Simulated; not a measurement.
# Energy from pressure between two volumes: Hf (P-3m1, 2 atoms in the cell)

```xyz
2
Lattice="1.6030 -2.7764 0.0000 1.6030 2.7764 0.0000 0.0000 0.0000 5.0752" Properties=species:S:1:pos:R:3 pbc="T T T"
Hf     1.6030     0.9255     1.3188
Hf     1.6030    -0.9255     3.8064
```

Method of the run: PBE, PAW files (plane waves).

Settings: basis.ecutwfc = 1010 eV; kpoints.mp_grid.grid = 12 12 7; hamiltonian.xc = pbe; hamiltonian.pseudopotentials = {kind: paw} (the program's default PAW files); scf.occupations.method = fermi_dirac; scf.occupations.width = 0.1 eV. This cutoff ends a ladder whose last two steps agree within 1 meV/atom.

The second cell is the first with its lattice scaled by 0.98, at the same fractional positions.

The starting cell has typed, rounded lattice constants, without a prior relaxation at this level. Its lattice was rescaled by up to half a per cent. One atom was moved a little off its site on purpose. The program's pressure includes its estimate of the finite-basis (Pulay) stress.

| cell | volume (Å³/atom) | pressure (GPa) | F less the first cell's (meV/atom) |
|---|---|---|---|
| first | 22.5877 | -0.10 | 0.00 |
| second | 21.2593 | 7.06 | ? |

Problem. Estimate the energy of the second cell from the pressures, and the bulk modulus between the two volumes.

Solution. With P = −dF/dV, the trapezoid gives ΔF ≈ −(P₁ + P₂)/2 · ΔV = −(3.480 GPa) · (-1.3284 Å³) = 28.85 meV/atom (1 eV/Å³ = 160.22 GPa). The modulus at fixed fractional positions is B = −ΔP/Δln V = 118 GPa, a mean over the interval. P(V) is curved, so the trapezoid lies high by about |ΔV|³·B·(1 + B′)/(12·V̄²) = 1.50 meV/atom for an assumed B′ = 4, which leaves 27.35 meV/atom. The runs gave 27.53 meV/atom, a miss of 0.18 meV/atom. Cases were kept where this miss is small, so the page shows the method and is no test of it.

Left out of this page: 15 runs of the series outside the window shown, repeating another row's setting, or not comparable.

Keys are those of the program.
